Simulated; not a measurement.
Several settings converged on NiTe2 (P3m1, 3 atoms in the cell)

```yaml
crystal:
  lattice:
    - [3.88675, 0.00000, 0.00000]
    - [-1.94337, 3.36602, 0.00000]
    - [0.00000, 0.00000, 5.38866]
  atoms:
    - { symbol: Ni, position: [0.00000, 0.00000, 0.00928] }
    - { symbol: Te, position: [0.33333, 0.66667, 0.24192] }
    - { symbol: Te, position: [0.66667, 0.33333, 0.75808] }
```

Base method: PBEsol, default PAW files made with PBE (plane waves).

Base settings: basis.ecutwfc = 30.9 Ry; kpoints.mp_grid.grid = 8 8 5; hamiltonian.xc = pbesol; hamiltonian.pseudopotentials = {kind: paw} (the program's default PAW files); scf.occupations.method = gaussian; scf.occupations.width = 0.0073 Ry.

The count of work is k-points × plane waves × bands × iterations; it is no time. Core times come from one kind of shared machine, to one figure; runs under 30 s give none.

**The cutoff for other potential files**

Level: DFT, PBEsol, plane waves, harder PAW files (source: dft) made with PBE.

In this ladder: hamiltonian.pseudopotentials = {kind: paw, source: dft}.

The second cell is the first with its lattice scaled by 0.98.

The mesh stays at the base's, so the ladder's end is converged at best in this setting alone.

The first pressure column holds the program's estimate of the finite-basis (Pulay) stress, which hides part of the cutoff error; the other is without it.

Only quantities that move along the ladder and can be compared are tabulated.

| basis.ecutwfc | free energy less the last step's (meV/atom) | energy of the compressed cell less the first (meV/atom) | pressure (GPa) | pressure without the Pulay estimate (GPa) | largest difference of a force vector from the last step's (eV/Å) | count of work / last | core time / last (rough) |
|---|---|---|---|---|---|---|---|
| 30.5 Ry | 3972.92 | 3.43 | -4.85 | -154.41 | 0.100 | 0.098 | – |
| 37.1 Ry | 643.51 | -11.99 | -3.74 | -33.81 | 0.033 | 0.13 | – |
| 47.4 Ry | 35.10 | -12.59 | -3.82 | -6.06 | 0.003 | 0.20 | – |
| 57.3 Ry | 1.77 | -12.92 | -3.83 | -3.95 | 0.001 | 0.30 | – |
| 67.6 Ry | 0.49 | -12.95 | -3.83 | -3.84 | 0.000 | 0.39 | 0.4 |
| 81.2 Ry | 0.29 | -12.95 | -3.83 | -3.84 | 0.000 | 0.47 | 0.5 |
| 101.4 Ry | 0.12 | -12.96 | -3.84 | -3.84 | 0.000 | 0.65 | 0.7 |
| 135.2 Ry | 0.00 | -12.96 | -3.84 | -3.84 | 0.000 | 1.0 | 1 |

Coarsest basis.ecutwfc that holds the pressure within 0.1 GPa of the last step, with all finer ones: 37.1 Ry, at 0.13 of the last step's count of work; the step before is off by 1.0 GPa.

Coarsest basis.ecutwfc that holds the energy of the compressed cell less the first within 0.2 meV/atom of the last step, with all finer ones: 57.3 Ry, at 0.30 of the last step's count of work; the step before is off by 0.37 meV/atom.

Coarsest basis.ecutwfc that holds the forces within 0.02 eV/Å of the last step, with all finer ones: 47.4 Ry, at 0.20 of the last step's count of work; the step before is off by 0.033 eV/Å.

The energy difference between the two cells stays within 1 meV/atom of the last step's from 37.1 Ry on, the total only from 67.6 Ry on: much of the error is common to both cells and cancels.

At the lowest cutoff the pressure without the Pulay estimate lies 151 GPa under the last step's, the usual sign of Pulay stress in an incomplete plane-wave basis.

**The density cutoff**

The mesh stays at the base's, so the ladder's end is converged at best in this setting alone.

Only quantities that move along the ladder and can be compared are tabulated.

| basis.ecutrho_ratio | free energy less the last step's (meV/atom) | pressure (GPa) |
|---|---|---|
| 2 | -2.37 | -3.73 |
| 3 | -0.06 | -3.83 |
| 4 | 0.00 | -3.83 |
| 5 | 0.00 | -3.83 |
| 6 | 0.00 | -3.83 |
| 8 | 0.00 | -3.83 |
| 10 | 0.00 | -3.83 |
| 12 | 0.00 | -3.83 |
| 16 | 0.00 | -3.83 |

Coarsest basis.ecutrho_ratio that holds the free energy within 0.5 meV/atom of the last step, with all finer ones: 3; the step before is off by 2.4 meV/atom.

Coarsest basis.ecutrho_ratio that holds the pressure within 0.05 GPa of the last step, with all finer ones: 3; the step before is off by 0.10 GPa.

**The relaxed cell against the cutoff**

On NiTe2 (P-3m1, 3 atoms in the cell): atoms on their sites.

In this ladder: relax = cell and atoms.

The mesh stays at the base's, so the ladder's end is converged at best in this setting alone.

Only quantities that move along the ladder and can be compared are tabulated.

```csv
basis.ecutwfc,relaxed volume (Å³/atom),relaxation steps,core time / last (rough)
18.4 Ry,21.734,64,2
21.7 Ry,21.823,33,1
26.1 Ry,21.765,9,0.4
30.9 Ry,21.748,7,0.4
37.1 Ry,21.749,7,0.5
46.3 Ry,21.747,7,0.8
61.7 Ry,21.746,7,1
```

Coarsest basis.ecutwfc that holds the relaxed volume within 0.022 Å³/atom of the last step, with all finer ones: 26.1 Ry, at about 0.4 of the last step's time; the step before is off by 0.077 Å³/atom.

On the base run: the starting cell comes from a database of computed structures (which also holds hypothetical and non-ambient phases and stackings), without a prior relaxation at this level. Its lattice was rescaled by up to half a per cent. One atom was moved a little off its site on purpose. Spin polarisation is off, so a magnetic state, if there is one, cannot be reached.

Left out of this page: 1 run of the series failed or unconverged.

Keys are those of the program.
